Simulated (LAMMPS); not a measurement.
LAMMPS input (classical MD, pair style tersoff, file SiC_1994.tersoff):

```
units metal
atom_style atomic
atom_modify map array
boundary p p p
read_data cell.data
replicate 5 5 9
pair_style tersoff
pair_coeff * * SiC_1994.tersoff Si C
mass 1 28.0850
mass 2 12.0110
neighbor 1.5 bin
neigh_modify every 1 delay 0 check yes one 6000 page 200000
timestep 0.001
compute xu all property/atom xu yu zu
thermo_style custom step temp pe etotal enthalpy press vol lx ly lz
thermo_modify norm no flush no
thermo 1000
velocity all create 843.5 16483884 dist gaussian mom yes
fix md0 all npt temp 843.5 2699.2 0.1 iso 30000 30000 1.0 drag 2.0
run 3000
unfix md0
fix md0 all npt temp 2699.2 2699.2 0.1 iso 30000 30000 1.0 drag 2.0
run 2000
unfix md0
fix md0 all npt temp 2699.2 2699.2 0.1 iso 30000 30000 1.0
run 6000
unfix md0
change_box all x scale 1.03 y scale 1.03 z scale 1.03 remap
displace_atoms all random 0.6 0.6 0.6 16483884 units box
min_style cg
minimize 0 1 40 200
velocity all create 843.5 16483884 dist gaussian mom yes
fix md0 all npt temp 843.5 3205.3 0.1 iso 30000 30000 1.0 drag 2.0
run 3000
unfix md0
fix md0 all npt temp 3205.3 3205.3 0.1 iso 30000 30000 1.0 drag 2.0
run 2000
unfix md0
fix md0 all npt temp 3205.3 3205.3 0.1 iso 30000 30000 1.0
run 6000
unfix md0
change_box all x scale 1.03 y scale 1.03 z scale 1.03 remap
displace_atoms all random 0.6 0.6 0.6 16483884 units box
min_style cg
minimize 0 1 40 200
velocity all create 843.5 16483884 dist gaussian mom yes
fix md0 all npt temp 843.5 3711.4 0.1 iso 30000 30000 1.0 drag 2.0
run 3000
unfix md0
fix md0 all npt temp 3711.4 3711.4 0.1 iso 30000 30000 1.0 drag 2.0
run 2000
unfix md0
fix md0 all npt temp 3711.4 3711.4 0.1 iso 30000 30000 1.0
run 6000
unfix md0
fix md0 all nvt temp 1940 1940 0.1
run 4000
unfix md0
fix md0 all npt temp 1940 1940 0.1 iso 0 0 1.0
run 15000
unfix md0
change_box all z delta -30 30 units box
fix mom all momentum 100 linear 1 1 1
fix md0 all nvt temp 1940 1940 0.1
run 15000
unfix md0
fix md0 all nvt temp 1940 1940 0.5
run 100000
unfix md0
```

cell.data:

```
Si8

8 atoms
2 atom types

0 5.431000 xlo xhi
0 5.431000 ylo yhi
0 5.431000 zlo zhi

Masses

1 28.0850 # Si
2 12.0110 # C

Atoms # atomic

1 1 0.000000 0.000000 2.715500
2 1 1.357750 4.073250 1.357750
3 1 0.000000 2.715500 0.000000
4 1 1.357750 1.357750 4.073250
5 1 2.715500 0.000000 0.000000
6 1 4.073250 4.073250 4.073250
7 1 2.715500 2.715500 2.715500
8 1 4.073250 1.357750 1.357750
```

End of the log (thermodynamic rows thinned):

```
# run of 15000 steps: all nvt temp 1940 1940 0.1
   Step         temp           pe       etotal        press          vol           lx           ly           lz
  52180       1938.4     -7168.25      -6717.5     -1509.02      82785.7      27.4968      27.4968      109.494
  52780      1903.94     -7180.96     -6738.22      1769.91      82785.7      27.4968      27.4968      109.494
  53380      1882.37     -7173.94     -6736.21     -1676.12      82785.7      27.4968      27.4968      109.494
  53980      1978.73     -7197.59     -6737.45     -1391.55      82785.7      27.4968      27.4968      109.494
  54580      1993.78     -7225.74     -6762.11      998.569      82785.7      27.4968      27.4968      109.494
  55180      1913.98     -7223.48     -6778.41     -2077.52      82785.7      27.4968      27.4968      109.494
  55780       1939.5     -7223.48     -6772.48       670.08      82785.7      27.4968      27.4968      109.494
  56380      1934.77     -7197.59     -6747.68     -964.162      82785.7      27.4968      27.4968      109.494
  56980      1960.87     -7218.77     -6762.79     -19.8066      82785.7      27.4968      27.4968      109.494
  57580      1942.66     -7217.94      -6766.2     -548.581      82785.7      27.4968      27.4968      109.494
  58180      1981.06     -7224.05     -6763.38     -172.181      82785.7      27.4968      27.4968      109.494
  58780      1945.99     -7212.31      -6759.8     -302.733      82785.7      27.4968      27.4968      109.494
  59380      1975.56     -7216.98     -6757.58     -653.522      82785.7      27.4968      27.4968      109.494
  59980      1935.79     -7221.49     -6771.34     -512.365      82785.7      27.4968      27.4968      109.494
  60580      1969.14      -7221.8      -6763.9      56.6619      82785.7      27.4968      27.4968      109.494
  61180      1924.93     -7241.61     -6793.99     -1100.58      82785.7      27.4968      27.4968      109.494
  61780      1946.43     -7241.75     -6789.13     -735.338      82785.7      27.4968      27.4968      109.494
  62380      1880.69     -7214.92     -6777.58     -873.503      82785.7      27.4968      27.4968      109.494
  62980       1904.2     -7219.06     -6776.26     -2636.44      82785.7      27.4968      27.4968      109.494
  63580      1970.76     -7221.27     -6762.99     -1385.44      82785.7      27.4968      27.4968      109.494
  64180      1952.72     -7236.32     -6782.24      -2443.5      82785.7      27.4968      27.4968      109.494
  64780      1917.37     -7242.26      -6796.4     -129.033      82785.7      27.4968      27.4968      109.494
  65380      1934.61     -7243.09     -6793.21      142.584      82785.7      27.4968      27.4968      109.494
  65980      1912.67     -7240.57      -6795.8      580.539      82785.7      27.4968      27.4968      109.494
  66580      1939.72      -7224.3     -6773.24      1033.58      82785.7      27.4968      27.4968      109.494
# run of 100000 steps: all nvt temp 1940 1940 0.5
   Step         temp           pe          pxx          pyy          pzz
  67100      1955.52     -7239.07     -3435.03     -2479.37     -2708.72
  71100      1950.45     -7244.46      -1072.2      207.676     -1378.09
  75100      1863.29     -7244.02     -1139.17     -3326.24      373.423
  79100      1977.19     -7227.24      1320.53     -712.814      567.001
  83100      1936.54     -7237.12     -2030.04      434.577      295.215
  87100      1887.27     -7244.15     -667.143     -4652.54      877.622
  91100      1860.37     -7244.65     -3965.54        -3518     -1063.44
  95100      1957.71     -7253.15      1331.86     -1305.46      1616.58
  99100      1927.47     -7255.37     -1535.42      -1344.4     -4314.29
 103100       2047.1     -7252.46     -3911.69     -1626.34     -594.319
 107100      1911.37     -7262.63     -825.992     -1656.68     -564.779
 111100      1944.43     -7256.14     -632.088      109.201      1440.37
 115100      1972.56     -7261.62     -1161.79     -2661.43     -661.138
 119100      1992.34        -7270     -4149.01      1122.25      582.305
 123100      1901.97     -7282.83     -2710.16     -2569.34      -1481.1
 127100      1918.21     -7283.97     -2924.33      -1401.7     -4066.63
 131100      1930.63     -7282.47     -670.676     -2047.71     -1851.72
 135100       1970.6     -7264.31     -2833.52     -932.052     -3751.74
 139100      1935.46     -7293.92      1426.15     -116.223      160.664
 143100      1902.99     -7260.23     -1.47365     -1173.66      362.525
 147100      1921.17      -7301.3     -983.384     -980.378     -2596.74
 151100      1913.79     -7285.69     -1338.88      492.691     -1111.98
 155100      1970.29     -7263.81     -1485.14     -5096.09     -496.912
 159100      1944.94     -7272.12      -247.94     -1611.82      262.644
 163100      1964.53     -7296.84      357.643     -335.173      4528.77
```

The film was melted hot and then cooled to 1940 K, where this potential's liquid silicon is supercooled. Its potential energy still falls through the last run, so the values below are for a film that is not fully equilibrated.

```json
{
 "surface_tension": "0.53 ± 0.09 N/m",
 "number_density_in_the_middle": "0.0481 Å⁻³"
}
```
